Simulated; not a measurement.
ZnInGaO4: pressure series

Base system: ZnInGaO₄ (space group R3m, No. 160; a = 3.356 Å, c = 26.111 Å (hexagonal axes)). This is an ordered model with Ga and Zn in separate layers; in the real crystal (R-3m) they share one site at random.

Cell and atoms are relaxed at each pressure.

Computed with DFT with PBE, PAW potentials and a 420 eV plane-wave cutoff, spin-orbit coupling left out.

Notes on the quantities. enthalpy: H = E + PV relative to the base's energy.

| variant | band gap | enthalpy | volume per atom |
|---|---|---|---|
| base | 1.11 eV | – | 12.13 Å³ |
| pressure 0.9 GPa | 1.14 eV | +0.07 eV/atom | 12.06 Å³ |
| pressure 2.1 GPa | 1.16 eV | +0.16 eV/atom | 11.97 Å³ |
| pressure 9 GPa | 1.32 eV | +0.66 eV/atom | 11.52 Å³ |
| pressure 15 GPa | 1.43 eV | +1.09 eV/atom | 11.19 Å³ |
| pressure 22.5 GPa | 1.56 eV | +1.60 eV/atom | 10.83 Å³ |

Load acts through the strain it causes; cell and atoms are relaxed under it. No phonon test of stability was made. Competing high-pressure phases were not computed.
